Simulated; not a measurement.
**Cs2SnI6, pressure series**

Consider Cs$_{2}$SnI$_{6}$ (space group Fm-3m, No. 225).

```yaml
crystal:
  lattice:
    - [0.00000, 6.01655, 6.01655]
    - [6.01655, 0.00000, 6.01655]
    - [6.01655, 6.01655, 0.00000]
  atoms:
    - { symbol: Cs, position: [0.25000, 0.25000, 0.25000] }
    - { symbol: Cs, position: [0.75000, 0.75000, 0.75000] }
    - { symbol: Sn, position: [0.00000, 0.00000, 0.00000] }
    - { symbol: I, position: [0.75807, 0.24193, 0.24193] }
    - { symbol: I, position: [0.24193, 0.75807, 0.75807] }
    - { symbol: I, position: [0.24193, 0.75807, 0.24193] }
    - { symbol: I, position: [0.75807, 0.24193, 0.75807] }
    - { symbol: I, position: [0.24193, 0.24193, 0.75807] }
    - { symbol: I, position: [0.75807, 0.75807, 0.24193] }
```

Cell and atoms are relaxed at each pressure.

The values are results of Kohn–Sham DFT with the PBE functional, run with PAW and 420 eV plane waves, spin-orbit coupling left out, not measurements.

Notes on the quantities. enthalpy: H = E + PV relative to the base's energy.

| variant | volume per atom | enthalpy |
|---|---|---|
| base | 48.40 Å³ | – |
| pressure 0.7 GPa | 44.78 Å³ | +0.20 eV/atom |
| pressure 1.5 GPa | 42.40 Å³ | +0.42 eV/atom |
| pressure 3 GPa | [?] | +0.80 eV/atom |
| pressure 5 GPa | 36.91 Å³ | +1.28 eV/atom |
| pressure 7.5 GPa | 34.68 Å³ | +1.84 eV/atom |
| pressure 10 GPa | 33.05 Å³ | +2.36 eV/atom |

Task: What belongs in the blanks?

Result: 
- pressure 3 GPa, volume per atom: 39.46 Å³

A case with no gap was solved on a k-mesh chosen for an insulator, which is coarse for it. Load acts through the strain it causes; cell and atoms are relaxed under it. Stability against distortions was not tested. Competing high-pressure phases were not computed. The final runs are not spin-polarised.
